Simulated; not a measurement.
## LiF: uniaxial strain ε_zz = +0.50 %

Take LiF in the rock salt structure (space group Fm-3m, No. 225; a = 4.008 Å) as the base. Axes: x, y, z lie along the cube axes.

Modification: uniaxial strain ε_zz = +0.50 %, all other strain components held at zero; the atoms relax in the strained cell.

Computed with PBEsol, scalar-relativistic without spin-orbit coupling. Γ-centred 14×14×14 mesh, Fermi–Dirac width 0.05 eV.

* **Volume per atom**: 8.09 Å³ (base 8.05 Å³)
* **Space group**: I4/mmm (No. 139) (base Fm-3m (No. 225))
* **Shortest interatomic distance**: 2.004 Å (base 2.004 Å)
* **Energy relative to the base (free energy F)**: +0.1 meV/atom
* **Pressure (mean of the normal stresses, compression positive)**: -0.36 GPa (base -0.01 GPa)
* **Band gap**: 9.00 eV (base 9.05 eV)
* **Gap character**: direct at Γ (base direct at Γ)
* **Electron mass**: 0.88 mₑ (at Γ) (base 0.88 mₑ (at Γ))
* **Valence-band top at Γ (three highest levels, from the VBM)**: 0.00, -0.01, -0.01 eV
* **Stress (xx, yy, zz, yz, xz, xy; compression positive)**: (-0.23, -0.23, -0.61, 0.00, 0.00, 0.00) GPa

Masses are band curvatures over ±0.01 Å⁻¹ around the edge. Whether these cells are dynamically stable was not tested. Labels are those of the standard path for the cell's own space group.
